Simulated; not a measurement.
# Short convergence ladders for a (001) slab of GaSe (cut from a parent of space group no. 187; 8 atoms in the cell)

```yaml
crystal:
  lattice:
    - [3.76212, 0.00000, 0.00000]
    - [-1.88106, 3.25809, 0.00000]
    - [0.00000, 0.00000, 28.03612]
  atoms:
    - { symbol: Ga, position: [0.00000, 0.00000, 0.24968] }
    - { symbol: Ga, position: [0.00000, 0.00000, 0.75032] }
    - { symbol: Ga, position: [0.66667, 0.33333, 0.45660] }
    - { symbol: Ga, position: [0.66667, 0.33333, 0.54340] }
    - { symbol: Se, position: [0.66667, 0.33333, 0.70925] }
    - { symbol: Se, position: [0.66667, 0.33333, 0.29075] }
    - { symbol: Se, position: [0.33333, 0.66667, 0.58449] }
    - { symbol: Se, position: [0.33333, 0.66667, 0.41551] }
```

Base method: PBEsol, default PAW files made with PBE (plane waves).

Base settings: basis.ecutwfc = 420 eV; kpoints.mp_grid.grid = 7 7 1; hamiltonian.xc = pbesol; hamiltonian.pseudopotentials = {kind: paw} (the program's default PAW files); scf.occupations.method = fermi_dirac; scf.occupations.width = 0.05 eV.

The count of work is k-points × plane waves × bands × iterations; it is no time. Core times come from one kind of shared machine, to one figure; runs under 30 s give none.

**The vacuum**

The mesh stays at the base's, so the ladder's end is converged at best in this setting alone.

Only quantities that move along the ladder and can be compared are tabulated.

```csv
vacuum between outermost atoms (Å),free energy less the last step's (meV/atom),largest difference of a force vector from the last step's (eV/Å),count of work / last
3.0,-237.50,1.390,0.26
4.0,-77.06,0.926,0.27
5.0,-11.77,0.194,0.43
6.0,-1.35,0.022,0.46
7.0,-0.08,0.002,0.48
8.0,0.03,0.001,0.50
10.0,0.01,0.000,0.55
12.0,0.00,0.000,0.59
14.0,0.00,0.000,0.64
17.0,0.00,0.000,0.71
20.0,0.00,0.000,0.77
25.0,0.00,0.000,0.89
30.0,0.00,0.000,1.0
```

Smallest vacuum between outermost atoms (Å) that holds the forces within 0.02 eV/Å of the last step, with all finer ones: 7.0; the step before is off by 0.022 eV/Å.

Smallest vacuum between outermost atoms (Å) that holds the free energy within 1 meV/atom of the last step, with all finer ones: 7.0; the step before is off by 1.3 meV/atom.

**The k-point mesh**

Only quantities that move along the ladder and can be compared are tabulated.

| kpoints.mp_grid.grid | free energy less the last step's (meV/atom) | largest difference of a force vector from the last step's (eV/Å) | count of work / last | core time / last (rough) |
|---|---|---|---|---|
| 2 2 1 | 465.97 | 0.073 | 0.033 | – |
| 3 3 1 | 132.65 | 0.080 | 0.046 | – |
| 4 4 1 | 26.80 | 0.032 | 0.057 | – |
| 5 5 1 | 3.12 | 0.052 | 0.054 | – |
| 6 6 1 | 3.86 | 0.007 | 0.10 | – |
| 7 7 1 | 1.03 | 0.004 | 0.11 | – |
| 9 9 1 | 0.40 | 0.002 | 0.17 | – |
| 10 10 1 | 0.17 | 0.003 | 0.20 | – |
| 12 12 1 | 0.05 | 0.000 | 0.25 | – |
| 14 14 1 | -0.05 | 0.001 | 0.31 | – |
| 16 16 1 | 0.01 | 0.000 | 0.43 | 0.4 |
| 19 19 1 | 0.01 | 0.000 | 0.57 | 0.5 |
| 22 22 1 | 0.00 | 0.000 | 0.74 | 0.6 |
| 26 26 1 | 0.00 | 0.000 | 1.0 | 1 |

Coarsest kpoints.mp_grid.grid that holds the free energy within 5 meV/atom of the last step, with all finer ones: 5 5 1, at 0.054 of the last step's count of work; the step before is off by 27 meV/atom.

Coarsest kpoints.mp_grid.grid that holds the forces within 0.02 eV/Å of the last step, with all finer ones: 6 6 1, at 0.10 of the last step's count of work; the step before is off by 0.052 eV/Å.

**The plane-wave cutoff**

The mesh stays at the base's, so the ladder's end is converged at best in this setting alone.

Only quantities that move along the ladder and can be compared are tabulated.

```csv
basis.ecutwfc,free energy less the last step's (meV/atom),largest difference of a force vector from the last step's (eV/Å),count of work / last
210 eV,3991.09,0.058,0.14
250 eV,826.74,0.089,0.18
295 eV,95.29,0.011,0.21
355 eV,3.81,0.003,0.27
420 eV,1.05,0.000,0.36
505 eV,0.24,0.000,0.46
630 eV,0.08,0.000,0.66
840 eV,0.00,0.000,1.0
```

Coarsest basis.ecutwfc that holds the forces within 0.02 eV/Å of the last step, with all finer ones: 295 eV, at 0.21 of the last step's count of work; the step before is off by 0.089 eV/Å.

Coarsest basis.ecutwfc that holds the free energy within 0.5 meV/atom of the last step, with all finer ones: 505 eV; the step before is off by 1.1 meV/atom.

On the base run: the starting cell comes from a database of computed structures (which also holds hypothetical and non-ambient phases and stackings), without a prior relaxation at this level. The slab is cut from that crystal through Ga–Ga bonds, not in the weakly bound gap between the Se-terminated layers where GaSe cleaves, so both faces end in Ga atoms with broken bonds. The faces are unrelaxed. Its lattice was rescaled by up to half a per cent. Spin polarisation is off, though cut faces can carry moments; the slab shows no gap.

Left out of this page: 1 run of the series outside the window shown, repeating another row's setting, or not comparable.

Keys are those of the program.
